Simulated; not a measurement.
Take Ba in the bcc (W type) structure (space group Im-3m, No. 229; a = 5.024 Å; relaxed with 0.1 eV smearing) as the base. Axes: x, y, z lie along the cube axes.

Calculations: PBE, no spin-orbit coupling.

For the base:

| Quantity | Value |
|---|---|
| Shortest interatomic distance | 4.351 Å |
| Band gap | zero |

Now apply this change: a pure shear with ε_xy = ε_yx = 0.0086, atoms relaxed at fixed cell.

What does the calculation give for the stress after the change?

The stress (xx, yy, zz, yz, xz, xy; compression positive) amounts to (0.0, 0.0, 0.0, 0.0, 0.0, -0.2) GPa.

Predict the new energy relative to the base.

The energy goes up by 0.6 meV/atom.

Predict the new shortest interatomic distance.

The shortest interatomic distance falls by 0.025 Å, from 4.351 Å to 4.326 Å.

What happens to the band gap?

The band gap stays zero.

The cells carry an imposed strain or load. Stability against distortions was not tested.
